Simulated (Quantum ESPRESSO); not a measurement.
One base run on BAs (F-43m, 2 atoms in the cell) and variants with one or more settings moved

```cif
data_AsB
_chemical_formula_sum 'B1 As1'
_space_group_name_H-M_alt 'P 1'
_space_group_IT_number 1
_cell_length_a 3.40772
_cell_length_b 3.40772
_cell_length_c 3.40772
_cell_angle_alpha 60.000
_cell_angle_beta 60.000
_cell_angle_gamma 60.000
loop_
_space_group_symop_operation_xyz
  'x, y, z'
loop_
_atom_site_label
_atom_site_type_symbol
_atom_site_fract_x
_atom_site_fract_y
_atom_site_fract_z
_atom_site_occupancy
B1 B 0.25000 0.25000 0.25000 1
As1 As 0.00000 0.00000 0.00000 1
```

Base run A: LDA (PZ), GBRV 1.5 ultrasoft (LDA) pseudopotentials in Quantum ESPRESSO, self-consistent single point.

Its settings: ecutwfc = 40 Ry; ecutrho = 200 Ry; occupations = smearing; smearing = gaussian; degauss = 0.0036749 Ry; potentials = {B: b_lda_v1.4.uspp.F.UPF, As: as_lda_v1.uspp.F.UPF}; K_POINTS = automatic 12 12 12 1 1 1; conv_thr = 1e-10 Ry; mixing_beta = 0.3.

The starting cell comes from a database of computed structures (which also holds hypothetical and non-ambient phases and stackings), without a prior relaxation at this level. In the base run, with a pressure of about -6 GPa the cell is away from its equilibrium volume at this level. The shifted mesh does not hold Γ, so a gap read on it misses any band edge there.

ΔF is the free energy per atom less that of run A. A dash stands where there is no value to compare (another energy zero or no entropy term, no result, no spin, no clean gap, or a mesh too coarse for one). Absolute energies have different zeros for different potentials, functionals, Hubbard and dispersion terms and are not compared across them.

| run | change | ΔF (meV/atom) | pressure (GPa) | gap on the mesh (eV) | valence electrons |
|---|---|---|---|---|---|
| A | base | 0.00 | -5.99 | 1.298 | 8 |
| B | ecutwfc: 40 Ry → 85 Ry; ecutrho: 200 Ry → default; pseudopotentials: {B: b_lda_v1.4.uspp.F.UPF, As: as_lda_v1.uspp.F.UPF} → {B: B.upf, As: As.upf}; noncolin: default → true; lspinorb: default → true; input_dft: default → pz [LDA (PZ), spin-orbit coupling, on PseudoDojo fully relativistic norm-conserving pseudopotentials made for PBE] | – | -6.12 | 1.223 | 18 |
| C | conv_thr: 1e-10 Ry → 0.0073 Ry | 3.1 | -3.05 | 1.386 | 8 |
| D | ecutrho: 200 Ry → 240 Ry | 0.10 | -6.00 | 1.298 | 8 |
| E | ecutwfc: 40 Ry → 46 Ry; ecutrho: 200 Ry → 230 Ry | -0.65 | -6.01 | 1.298 | 8 |
| F | nbnd: default → 12 | 0.00 | -5.99 | 1.298 | 8 |
| G | ecutwfc: 40 Ry → 50 Ry; ecutrho: 200 Ry → 350 Ry; pseudopotentials: {B: b_lda_v1.4.uspp.F.UPF, As: as_lda_v1.uspp.F.UPF} → {B: B.pz-n-kjpaw_psl.1.0.0.UPF, As: As.pz-dn-kjpaw_psl.1.0.0.UPF} | – | -7.70 | 1.306 | 18 |
| H | force_symmorphic: default → true | 0.00 | -5.99 | 1.298 | 8 |

Run D against A: The free energy stays essentially unchanged (within 1 meV/atom), the pressure moves little (-5.99 to -6.00 GPa) and the gap on the mesh stays at 1.298 eV.

Run B against A: The pressure goes from -5.99 to -6.12 GPa and the gap on the mesh goes from 1.298 to 1.223 eV. Spin-orbit coupling and the pseudopotentials change together here, so the shifts can't be put down to either alone.

Run C against A: The free energy goes up by 3.1 meV/atom, the pressure goes from -5.99 to -3.05 GPa and the gap on the mesh goes from 1.298 to 1.386 eV. These shifts are errors of a self-consistency loop stopped too early, not properties of the crystal.
